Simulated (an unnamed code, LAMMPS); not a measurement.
**Crystalline C (diamond), 1000 atoms, one frame of classical dynamics at 1200 K, cell scaled from the potential's lattice parameter to the PBE one and held**

Cell 17.86 × 17.86 × 17.86 Å, C1000, 1000 atoms. Prepared with Erhart-Albe potential (SiC_Erhart-Albe.tersoff) run with LAMMPS: 30 ps at 1200 K at fixed volume, last frame. 

Reference forces: PBE, support functions at accuracy medium on the grid of 420 eV run with the unnamed code, root mean square 1.759 eV/Å, roughly 2.4 core-hours. Code of the cheap level: LAMMPS.

```
level                                                                 force error, rms (eV/Å)  slope of its forces against PBE's
--------------------------------------------------------------------  -----------------------  ---------------------------------
classical potential, Erhart-Albe potential (SiC_Erhart-Albe.tersoff)               (withheld)                               1.47
```

**Question.** Some entries are withheld; supply them.

**Answer.** 
- classical potential, Erhart-Albe potential (SiC_Erhart-Albe.tersoff), force error, rms (eV/Å): 0.899
